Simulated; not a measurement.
# A computed series for SiC: pressure series

The parent structure is SiC in the wurtzite structure (space group P6_3mc, No. 186).

```
SiC
1.0
    3.07594     0.00000     0.00000
   -1.53797     2.66384     0.00000
    0.00000     0.00000     5.04765
Si C
2 2
Direct
  0.66667   0.33333   0.00051
  0.33333   0.66667   0.50051
  0.66667   0.33333   0.62469
  0.33333   0.66667   0.12469
```

Cell and atoms are relaxed at each pressure.

Method: PBEsol, no spin-orbit coupling.

| P (GPa) | V (Å³/atom) |
|---|---|
| -2.00 | 10.435 |
| -0.98 | 10.386 |
| 1.80 | 10.258 |
| 4.20 | 10.153 |
| 9.00 | 9.958 |
| 18.00 | 9.635 |
| 30.00 | 9.270 |
| 44.99 | 8.888 |
| 60.00 | 8.565 |

A third-order Birch–Murnaghan fit to these points gives V₀ = 10.34 Å³/atom, B₀ = 223 GPa and B₀′ = 3.8. At pressure 60 GPa the volume is 82.8 % of V₀.

Between the base and pressure 18 GPa the gap moves from 2.12 eV to 2.00 eV, a mean slope of -7.2 meV/GPa.

Load acts through the strain it causes; cell and atoms are relaxed under it. No phonon test of stability was made. No other phases were tried under pressure.
